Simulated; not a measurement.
Results of LDA (PAW) for TeO2 (Pbca, No. 61).

Settings: plane-wave cutoff 520 eV, 6×6×4 k mesh (along the axes of the cell as run), Fermi–Dirac smearing 0.01 eV, scalar-relativistic PAW data made under PBE.

Computed at the level's own relaxed cell.

Task: Predict the smallest direct gap on the k points sampled, volume per atom and bulk modulus.

Result: 
- smallest direct gap on the k points sampled: 2.04 eV
- volume per atom: 14.30 Å³/atom
- bulk modulus: 49.8 GPa

Note: the volume lies 7 % below that of the published cell; the bulk modulus comes from volumes at which shape and atoms were relaxed.

Spin–orbit coupling is not included.

Computed values are for the static lattice.

Computing time: very roughly 90 core-minutes.
